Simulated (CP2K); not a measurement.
# Refining one setting for GaBPbO4 (Pnma, 28 atoms in the cell)

```yaml
crystal:
  lattice:
    - [7.16366, 0.00000, 0.00000]
    - [0.00000, 6.03510, 0.00000]
    - [0.00000, 0.00000, 8.44914]
  atoms:
    - { symbol: Pb, position: [0.06200, 0.25000, 0.35878] }
    - { symbol: Pb, position: [0.43800, 0.75000, 0.85878] }
    - { symbol: Pb, position: [0.56200, 0.25000, 0.14122] }
    - { symbol: Pb, position: [0.93800, 0.75000, 0.64122] }
    - { symbol: Ga, position: [0.00000, 0.00000, 0.00000] }
    - { symbol: Ga, position: [0.50000, 0.00000, 0.50000] }
    - { symbol: Ga, position: [0.50000, 0.50000, 0.50000] }
    - { symbol: Ga, position: [0.00000, 0.50000, 0.00000] }
    - { symbol: O, position: [0.82170, 0.75000, 0.09210] }
    - { symbol: O, position: [0.67830, 0.25000, 0.59210] }
    - { symbol: O, position: [0.32170, 0.75000, 0.40790] }
    - { symbol: O, position: [0.17830, 0.25000, 0.90790] }
    - { symbol: O, position: [0.10130, 0.75000, 0.88540] }
    - { symbol: O, position: [0.39870, 0.25000, 0.38540] }
    - { symbol: O, position: [0.60130, 0.75000, 0.61460] }
    - { symbol: O, position: [0.89870, 0.25000, 0.11460] }
    - { symbol: O, position: [0.17170, 0.95340, 0.19220] }
    - { symbol: O, position: [0.32830, 0.04660, 0.69220] }
    - { symbol: O, position: [0.67170, 0.54660, 0.30780] }
    - { symbol: O, position: [0.82830, 0.45340, 0.80780] }
    - { symbol: O, position: [0.82830, 0.04660, 0.80780] }
    - { symbol: O, position: [0.67170, 0.95340, 0.30780] }
    - { symbol: O, position: [0.32830, 0.45340, 0.69220] }
    - { symbol: O, position: [0.17170, 0.54660, 0.19220] }
    - { symbol: B, position: [0.77630, 0.25000, 0.73610] }
    - { symbol: B, position: [0.72370, 0.75000, 0.23610] }
    - { symbol: B, position: [0.27630, 0.25000, 0.76390] }
    - { symbol: B, position: [0.22370, 0.75000, 0.26390] }
```

Method: LDA (Pade form), GPW, DZVP-MOLOPT-SR-GTH basis, GTH-PADE potentials (GTH_POTENTIALS) (CP2K 2026.2).

The starting cell comes from a database of published, mostly measured structures (it also holds non-ambient and calculated ones), without a prior relaxation at this level. Its lattice was rescaled by a random factor within 2.5 % of one. Spin-orbit coupling is off. Values carry the incompleteness of an atom-centred basis. In the base run, with a pressure of about -12 GPa the cell is away from its equilibrium volume at this level. In the base run, forces exceed 1 eV/Å. Another mesh or the band path of this cell gives a smaller gap, so this value is not converged in the mesh.

Held fixed: CUTOFF = 600 Ry; REL_CUTOFF = 50 Ry; SMEAR/METHOD = GAUSSIAN; SIGMA = 0.136 eV; XC_FUNCTIONAL = PADE; Pb/BASIS_SET = DZVP-MOLOPT-SR-GTH-q4; Pb/POTENTIAL = GTH-PADE-q4; Ga/BASIS_SET = DZVP-MOLOPT-SR-GTH-q13; Ga/POTENTIAL = GTH-PADE-q13; O/BASIS_SET = DZVP-MOLOPT-SR-GTH-q6; O/POTENTIAL = GTH-PADE-q6; B/BASIS_SET = DZVP-MOLOPT-SR-GTH-q3; B/POTENTIAL = GTH-PADE-q3; METHOD = GPW; EPS_DEFAULT = 1e-10; NGRIDS = 5; SCF_GUESS = ATOMIC; EPS_SCF = 1e-06.

One setting was refined from run 1 to run 8; energies are per atom, relative to the last run.

```csv
run,ΔF (meV/atom),pressure (GPa),largest force (eV/Å),gap on the mesh (eV),k-points,iterations
1,39.9,-11.16,1.307,3.365,1,22
2,-2.2,-12.03,1.062,3.385,2,22
3,-0.54,-12.17,1.135,3.332,8,25
4,0.10,-12.12,1.157,3.228,8,25
5,0.11,-12.12,1.157,3.228,10,25
6,0.10,-12.12,1.157,3.108,14,25
7,0.01,-12.12,1.157,3.092,19,25
8,0.00,-12.12,1.156,3.137,31,25
```

### Question
The k-point column shows that the k-point mesh was swept. Which series of meshes, run by run, fits these counts?

### Answer
The counts alone don't fix the meshes. One series that fits is KPOINTS/SCHEME over default (Γ only), MONKHORST-PACK 1 2 1, MONKHORST-PACK 2 2 2, MONKHORST-PACK 2 3 2, MONKHORST-PACK 3 3 2, MONKHORST-PACK 3 3 3, MONKHORST-PACK 3 4 3, MONKHORST-PACK 4 5 3 (with GAMMA_CENTERED moved along).
